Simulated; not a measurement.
The reference is ZnSe in the zinc blende structure (space group F-43m, No. 216; a = 5.733 Å). Axes: x, y, z lie along the cube axes.

Method: Kohn–Sham DFT with the PBE functional, run with PAW and 420 eV plane waves, no spin-orbit coupling, earlier PAW set.

For the base:

| Property | Result |
|---|---|
| Valley order | Γ 1.15 eV; L along ⟨111⟩ 2.48 eV |
| Shortest interatomic distance | 2.482 Å |
| Valence-band top at Γ | 0.00, 0.00, 0.00 eV |

The change: tensor shear ε_yz = +2.84 % (engineering shear γ = 0.0568); the atoms relax in the strained cell.

### Question
Estimate the effect on the valley order, shortest interatomic distance and valence-band top at Γ.

### Answer
The valley order (the lowest conduction-band minima on the path, energy above the VBM, named in the base's zone) becomes Γ 0.96 eV; L along [1-11] 2.11 eV (base: Γ 1.15 eV; L along ⟨111⟩ 2.48 eV); the shortest interatomic distance falls by 0.0158 Å to 2.467 Å; the valence-band top at Γ (three highest levels, from the VBM) becomes 0.00, -0.19, -0.31 eV (base: 0.00, 0.00, 0.00 eV).

The levels and masses belong to the bands next to the band gap. Stability against distortions was not tested.
